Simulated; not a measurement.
The parent structure is MgO in the rock salt structure (space group Fm-3m, No. 225; a = 4.2044 Å).

Calculations: r2SCAN, PAW, 500 eV (no spin-orbit coupling).

One change was made to it. Results:

```json
[
 {"quantity": "electron mass", "base": "0.36 mₑ (at Γ)", "after": "0.43 mₑ (at Γ)"},
 {"quantity": "width of the top valence band", "base": "1.78 eV", "after": "2.20 eV"},
 {"quantity": "lattice parameter a", "base": "4.204 Å", "after": "3.934 Å"}
]
```

Task: Which change produced these results?
A. pressure −1 GPa
B. pressure 100 GPa
C. pressure 50 GPa

Result: C, pressure 50 GPa. For comparison, pressure 100 GPa gives an electron mass of 0.47 mₑ (at Γ).

The levels and masses belong to the bands next to the band gap. Load acts through the strain it causes; cell and atoms are relaxed under it. Effective masses come from finite differences of ±0.01 Å⁻¹. Stability against distortions was not tested. No other phases were tried under pressure.
